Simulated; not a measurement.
Base system: MgS in the rock salt structure (space group Fm-3m, No. 225; a = 5.230 Å). Axes: x, y, z lie along the cube axes.

The values are results of PBE/PAW, without spin-orbit coupling, not measurements.

Strains are applied to the cell and any free atomic positions relax; under biaxial strain the out-of-plane vector relaxes too.

One change was made to it. Results:

| quantity | base | after |
|---|---|---|
| valence-band top at Γ (three highest levels, from the VBM) | 0.00, 0.00, 0.00 eV | 0.00, -0.16, -0.16 eV |
| shortest interatomic distance | 2.615 Å | 2.631 Å |
| pressure (mean of the normal stresses, compression positive) | 0.0 kbar | -13.0 kbar |
| band gap | 2.76 eV | 2.60 eV |

What was done to the base?
A. biaxial strain −1.67 %, plane normal [111], relaxed out of plane
B. biaxial strain −0.42 %, plane normal [111], relaxed out of plane
C. biaxial strain +1.67 %, plane normal [111], relaxed out of plane
D. biaxial strain +1.25 %, plane normal [111], relaxed out of plane

D, biaxial strain +1.25 %, plane normal [111], relaxed out of plane. For comparison, the band gap in the other runs: biaxial strain −1.67 %, plane normal [111], relaxed out of plane gives 2.72 eV; biaxial strain +1.67 %, plane normal [111], relaxed out of plane gives 2.55 eV; biaxial strain −0.42 %, plane normal [111], relaxed out of plane gives 2.75 eV.

Whether these cells are dynamically stable was not tested.
